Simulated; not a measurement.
Start from Pd in the fcc (Cu type) structure (space group Fm-3m, No. 225).

```
CELL_PARAMETERS angstrom
      0.00000     1.97138     1.97138
      1.97138     0.00000     1.97138
      1.97138     1.97138     0.00000
ATOMIC_POSITIONS crystal
  Pd 0.00000 0.00000 0.00000
```

Cartesian axes are those of the cell as printed.

Method: PBE (PAW, scalar-relativistic without spin-orbit coupling).

For the base:

```
Item        Value
--------  -------
Pressure  0.0 GPa
```

Modification: strain tensor (xx, yy, zz, yz, xz, xy) = (+1.15, +0.94, −1.79, +2.03, −1.06, +0.58) %, atoms relaxed at fixed cell.

Q: What does the calculation give for the pressure after the change?

A: The pressure (mean of the normal stresses, compression positive) remains 0.0 GPa.

Q: What does the calculation give for the energy relative to the base after the change?

A: The energy grows by 8.7 meV/atom.

Without a gap, meshes like the base's 20×20×20 leave anisotropic stresses uncertain by several tenths of a GPa, and small strain energies with them. Whether these cells are dynamically stable was not tested. All final runs are without spin polarisation.
